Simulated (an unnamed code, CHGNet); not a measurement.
# PbS (Cmcm, No. 63, 4 atoms in the cell; start mp-1018115; high-pressure phase): properties by level of theory

| level (code) | equilibrium volume per atom (Å³/atom) | enthalpy of formation (eV/atom) |
|---|---|---|
| CHGNet-r²SCAN | 27.59 | -0.636 |
| LDA (unnamed code) | 24.25 | -0.522 |
| PBEsol (unnamed code) | 25.14 | -0.511 |
| PBE-D3(BJ) (unnamed code) | 25.51 | -0.558 |
| PBE-D4 (unnamed code) | 25.54 | -0.570 |
| r²SCAN-D4 (unnamed code) | 26.08 | -0.658 |

Caveats: a distance lies near a switch of the dispersion term, which can move the cell (PBE-D3(BJ), PBE-D4); the relaxation could not lower the start's symmetry, so the cell can be a saddle point above a distorted one (CHGNet-r²SCAN, LDA, PBEsol, PBE-D3(BJ), PBE-D4, r²SCAN-D4). The unnamed code's density-functional and Hartree–Fock values are scalar-relativistic unless marked +SOC, with PAW data made under PBE.

A start named mp-… is a Materials Project structure, which need not be a measured phase.

The unnamed code is an electronic-structure program.
